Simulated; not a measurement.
## BaTe: response to strain

Base system: BaTe in the rock salt structure (space group Fm-3m, No. 225).

```yaml
crystal:
  lattice:
    - [0.00000, 3.47069, 3.47069]
    - [3.47069, 0.00000, 3.47069]
    - [3.47069, 3.47069, 0.00000]
  atoms:
    - { symbol: Ba, position: [0.00000, 0.00000, 0.00000] }
    - { symbol: Te, position: [0.50000, 0.50000, 0.50000] }
```

Cartesian axes are those of the cell as printed.

Strains are applied to the cell and any free atomic positions relax; under biaxial strain the out-of-plane vector relaxes too.

Method: Kohn–Sham DFT with the PBEsol functional, run with PAW and 420 eV plane waves, scalar-relativistic without spin-orbit coupling.

Notes on the quantities. energy relative to the base: free energy F.

| biaxial strain, plane normal [001], relaxed out of plane (%) | energy relative to the base (meV/atom) |
|---|---|
| 0 | 0.0 |
| 0.5 | 0.5 |
| 1 | ? |
| 1.5 | 4.7 |
| 2 | 8.2 |
| 2.5 | 12.5 |
| 3 | 17.7 |

Problem. Fit ΔE = Aε² + Bε³ (ε in %) to the rows shown and predict the withheld row.

Solution. Least squares on the printed values gives A = 2.20 and B = -0.079 meV/atom (largest residual 0.0 meV/atom); this predicts 2.1 meV/atom, and the run gives 2.1 meV/atom, in agreement.

Whether these cells are dynamically stable was not tested.
